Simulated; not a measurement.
Take KNbO3 in the cubic perovskite structure (space group Pm-3m, No. 221; a = 3.986 Å) as the base.

Modification: full substitution K → Na; the structure is relaxed again.

Levels (PAW): PBEsol (420 eV, scalar-relativistic without spin-orbit coupling); r2SCAN (500 eV, scalar-relativistic without spin-orbit coupling); HSE06 (420 eV, without spin-orbit coupling).

One geometry, relaxed with PBEsol, under each level:

```tsv
level	band gap	lowest conduction level above the VBM at special points	pressure
PBEsol	1.64 eV	Γ 1.64 eV; X 1.72 eV; M 4.44 eV; R 5.64 eV	-0.01 GPa
r2SCAN	2.10 eV	Γ 2.10 eV; X 2.17 eV; M 4.83 eV; R 6.05 eV	0.61 GPa
HSE06	…	…	–
```

Task: Give the withheld HSE06 results.

Result: 
- HSE06, band gap: 2.98 eV
- HSE06, lowest conduction level above the VBM at special points: Γ 2.98 eV; X 3.07 eV; M 5.96 eV

Single points use the geometry relaxed with PBEsol. Their cutoffs differ, which shifts pressures a little. HSE06 gaps are upper bounds (no full band path). No phonon test of stability was made. Many cubic perovskites are stable only at high temperature; tilts and polar distortions were not tested. This is not the structure that KNbO3 has at room temperature and ambient pressure.
